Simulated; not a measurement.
Structure of amorphous Zr₂₀O₄₀ (periodic cell):

```xyz
60
Lattice="8.8895 0.3358 -0.3988 0.3358 9.2299 0.3134 -0.3988 0.3134 8.8399" Properties=species:S:1:pos:R:3 pbc="T T T"
Zr     0.1735     2.4758     5.8365
Zr     7.6319     6.1046     5.3150
Zr     0.4774     5.0920     8.6602
Zr     3.0811     7.5546     8.4785
Zr     2.7081     3.2932     2.8338
Zr     4.6232     0.5890     1.9567
Zr     7.9750     0.7063     2.7630
Zr     2.3383     8.5408     4.8711
Zr     6.4847     7.4100     0.5542
Zr     5.7921     2.8803     4.5770
Zr     8.7697     8.5773     7.2270
Zr     4.6784     4.0054     0.2458
Zr     7.5566     4.6204     2.2274
Zr     6.8575     2.2523     8.0175
Zr     1.1716     6.2780     2.5735
Zr     4.6425     6.0576     3.6690
Zr     1.4818     1.5472     0.3695
Zr     2.5449     4.5577     6.0147
Zr     5.5597     8.7689     5.5547
Zr     3.6553     1.4753     7.1764
O      7.6823     2.7719     3.4314
O      6.4266     4.8117     4.0987
O      8.2394     6.2378     0.9733
O      4.7219     2.8826     2.3528
O      6.6949     3.6261     0.5196
O      5.8486     0.9618     3.7100
O      0.8420     4.1654     2.0728
O      2.3902     5.5478     7.8696
O     -0.2314     1.0773     7.4715
O      0.4431     0.7044     4.7835
O      4.3176     8.2141     3.8652
O      6.8830     8.7433     2.1523
O      1.9014     2.5986     6.9784
O      4.6845     8.5561     7.4433
O      0.4448     4.6710     6.3784
O      4.2037     3.6403     7.1819
O      3.1295     5.4259     2.2842
O      1.0117     8.1766     3.2771
O      7.9842     6.6248     7.3124
O      1.5875     3.3475     4.5266
O      5.6243     1.5057     6.2610
O      3.3399     0.7664     5.2398
O      2.5458     1.2414     2.2974
O      8.5390     1.3965     0.9685
O      5.2630     1.4182     0.1051
O      8.6094     6.0782     3.5524
O      7.7268     8.2857     5.4051
O      4.5848     8.0151     1.2597
O      5.6082     6.7133     5.4678
O      8.5834     3.6282     8.1813
O      2.5997     6.3504     4.7317
O      7.1632     3.3846     6.0821
O      1.8295     8.0360     6.7849
O      2.3144     0.4919     8.4410
O      2.6883     3.2155     0.6237
O      5.9572     5.9348     2.0855
O      4.0347     4.0963     4.5219
O      1.5009     6.9937     0.4992
O      7.2331     9.1610     8.3931
O      4.7237     6.2458     8.5654
```

These are PBE, scalar-relativistic without spin-orbit coupling (plane waves to 420 eV, PAW) values and carry that method's errors.

It comes from a melt-quench run on a machine-learned potential (CHGNet), relaxed afterwards by DFT. O atoms were pushed apart under 1.9 Å during the dynamics, to hinder bonds among them. The hot cell started wider than the set density and was brought back towards it in steps. It is the lowest in DFT energy of 2 quenches. It is a model cell: composition and starting density were chosen by hand, and all elements were melted together. No dispersion term was used. Its density started from a set value of 5.69 and ended at 5.67 g/cm³. Cooling (nominally 240 K/ps over its main leg) ran many orders faster than in experiment, which tends to leave more defects and strain. A cell of this size samples the disorder only roughly. Volume and shape were free in the relaxation. On a 2×2×2 Γ-centred mesh force components of up to 0.12 eV/Å stay, since the relaxation ran on the zone centre alone.

Bonds are counted up to Zr-Zr 3.41 Å, Zr-O 2.70 Å, O-O 1.58 Å. Two cations that share two anions don't count as bonded, nor two that share one unless they lie closer than Zr-Zr 3.32 Å.

Question: Give the coordination numbers, mean bond lengths and angles.

Answer: 
The mean coordination of Zr by anions comes out as 6.90 (4 with 6, 14 with 7, 2 with 8), the mean coordination of O comes out as 3.45 (22 with 3, 18 with 4) and the mean Zr-O bond comes out as 2.188 Å (spread 0.123 Å, 138 counted). The bond angle at Zr is mean 101.2°, spread 29.5° and the bond angle at O is mean 110.8°, spread 15.4°.

Question: List the pairs of like atoms that count as bonded by the rules above.

Answer: There are none by these rules.
